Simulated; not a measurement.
Amorphous Hf₁₈O₃₅H, 54 atoms at 9.07 g/cm³, one PBE-relaxed geometry, zone centre. Methods: PBE, scalar-relativistic without spin-orbit coupling; r2SCAN, scalar-relativistic without spin-orbit coupling; HSE06, scalar-relativistic without spin-orbit coupling. Plane waves to 420 eV (r2SCAN 500 eV); exact exchange is cut at the cell's faces. The usual formal charges leave 3 electrons over, so the level spacing at the Fermi energy parts defect or band states and needn't be the band gap. In the spin-polarised cell the level spacing at the Fermi energy can part levels of unlike spin. The spacing changes strongly with the k-mesh, so it is a value of this cell and mesh.

A CHGNet melt-quench gave the starting glass, which DFT then relaxed. O atoms were pushed apart under 1.9 Å during the dynamics, to hinder bonds among them. The hot cell started wider than the set density and was brought back towards it in steps. It is the lowest in DFT energy of 4 quenches. It is a model cell: composition and starting density were chosen by hand, and all elements were melted together. No dispersion term was used. Its density started from a set value of 9.07 and ended at 9.07 g/cm³. The quench (nominally 760 K/ps over its main leg) was far faster than any real one, so the model tends to hold more defects than a real film. Values belong to this one cell and scatter from quench to quench. The volume was held where the preparation left it, at a PBE pressure of -1.3 GPa (tension). Stress components on the final sampling reach 3.0 GPa. On a 2×2×2 Γ-centred mesh force components of up to 0.32 eV/Å stay, since the relaxation ran on the zone centre alone. Cycles of charging lowered its energy after that relaxation.

The relaxation ran on the zone centre alone. At PBE the level spacing at the Fermi energy is 0.21 eV on a 2×2×2 Γ-centred mesh, and the spacing at the zone centre alone 0.45 eV.

Problem. What zone-centre spacing does r2SCAN give, roughly?

Solution. 0.69 eV (+0.24 eV against PBE).

Problem. What zone-centre spacing does HSE06 give, roughly?

Solution. 1.16 eV (+0.71 eV against PBE).

The highest filled and the lowest empty state spread over these numbers of atoms (participation numbers): PBE: 10.0 and 13.2; r2SCAN: 8.9 and 14.4; HSE06: 8.6 and 14.7.
